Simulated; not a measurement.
Consider WS2 in the 2H-MoS2 type structure (space group P6_3/mmc, No. 194; a = 3.1148 Å, c = 11.7731 Å; layered, stacked along the Cartesian z axis).

Modification: an isotropic linear strain of +0.44 %, atoms relaxed at fixed cell.

Levels (PAW): PBEsol-D3(BJ) (420 eV, without spin-orbit coupling); r2SCAN (500 eV, no spin-orbit coupling); HSE06 (420 eV, without spin-orbit coupling).

One geometry, relaxed with PBEsol-D3(BJ), under each level:

```csv
level,band gap,lowest conduction level above the VBM at special points
PBEsol-D3(BJ),0.69 eV,K 1.19 eV; H 1.19 eV; A 2.16 eV; Γ 2.19 eV
r2SCAN,0.84 eV,K 1.30 eV; H 1.30 eV; A 2.31 eV; Γ 2.30 eV
HSE06,(withheld),(withheld)
```

Q: Give the withheld HSE06 results.

A: 
- HSE06, band gap: 1.23 eV
- HSE06, lowest conduction level above the VBM at special points: K 1.67 eV; H 1.67 eV; A 2.84 eV; Γ 2.81 eV

Single points use the geometry relaxed with PBEsol-D3(BJ). The hybrid gap comes from the SCF mesh plus the semilocal run's edge points and a few special points and is an upper bound. Spin-orbit coupling, missing from the scalar runs, can matter with W. No phonon test of stability was made.
